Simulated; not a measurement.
# FeAl (Pm-3m): band-structure transport figures

Consider the following.

```xyz
2
Lattice="2.8462 0.0000 0.0000 0.0000 2.8462 0.0000 0.0000 0.0000 2.8462" Properties=species:S:1:pos:R:3 pbc="T T T"
Al     0.0000     0.0000     0.0000
Fe     1.4231     1.4231     1.4231
```
The run started spin-polarised and ended ferromagnetic.

The numbers are results of PBEsol, rigid bands (plane waves, PAW, scalar-relativistic), not measurements. Geometry: cell and atoms relaxed with PBEsol.

```json
{
  "density of states at the Fermi level": "2.02 states/(eV·cell), both spins",
  "bare Sommerfeld coefficient": "2.4 mJ/(mol of atoms·K²)",
  "drude_plasma_energy": "5.9 eV",
  "root-mean-square Fermi velocity": "3.9e5 m/s",
  "resistivity times τ": "14.1 ×10⁻²² Ω·m·s",
  "spin_polarisation_of_the_density_of_states": "-0.74",
  "spin polarisation of the conductivity (equal τ)": "-0.33"
}
```

A metal at this level (no band gap); rigid bands, thermally averaged at 300 K, both spins. The run is ferromagnetic, with about 0.7 μB on Fe, whereas measurements find no long-range magnetic order in well-ordered FeAl: the moment is a known failure of semilocal functionals, and the spin polarisations and the other figures rest on it. Spin-orbit coupling is left out. τ is one relaxation time for all states.
